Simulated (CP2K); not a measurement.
Band structure of a (001) slab of Na (cut from a parent of space group no. 229; 6 atoms in the cell).

```xyz
6
Lattice="4.1487 0.0000 0.0000 0.0000 4.1487 0.0000 0.0000 0.0000 26.5201" Properties=species:S:1:pos:R:3 pbc="T T T"
Na     0.0000     0.0000    10.1040
Na     2.0744     2.0744     8.0000
Na     0.0000     0.0000    14.3121
Na     2.0744     2.0744    12.2081
Na     0.0000     0.0000    18.5201
Na     2.0744     2.0744    16.4161
```

Method of the run: PBE, GPW, DZVP-MOLOPT-SR-GTH basis, GTH-PBE potentials (GTH_POTENTIALS) in CP2K.

Settings: CUTOFF = 950 Ry; REL_CUTOFF = 40 Ry; SMEAR/METHOD = GAUSSIAN; SIGMA = 0.272 eV; KPOINTS/SCHEME = MONKHORST-PACK 5 5 1; XC_FUNCTIONAL = PBE; Na/BASIS_SET = DZVP-MOLOPT-SR-GTH-q9; Na/POTENTIAL = GTH-PBE-q9; METHOD = GPW; EPS_DEFAULT = 1e-11; EXTRAPOLATION = USE_GUESS; NGRIDS = 5; SCF_GUESS = ATOMIC; EPS_SCF = 1e-07.

The starting cell comes from a database of computed structures (which also holds hypothetical and non-ambient phases and stackings), without a prior relaxation at this level. The slab is cut from that crystal, and its faces are unrelaxed. Its lattice was rescaled in the plane by a random factor within 2.5 % of one. Values carry the incompleteness of an atom-centred basis.

Levels in eV from the Fermi level, bands 25 to 30:
```csv
point,25,26,27,28,29,30
M,0.89,0.89,1.39,1.39,1.53,1.53
Γ,-3.16,-2.65,-1.79,-0.74,0.41,1.64
X,-0.97,-0.97,-0.48,-0.48,0.36,0.36
```

Bands cross the Fermi level along this path, so the cell is metallic at this level.

Higher empty bands are left out: an atom-centred basis made for the valence describes them poorly.
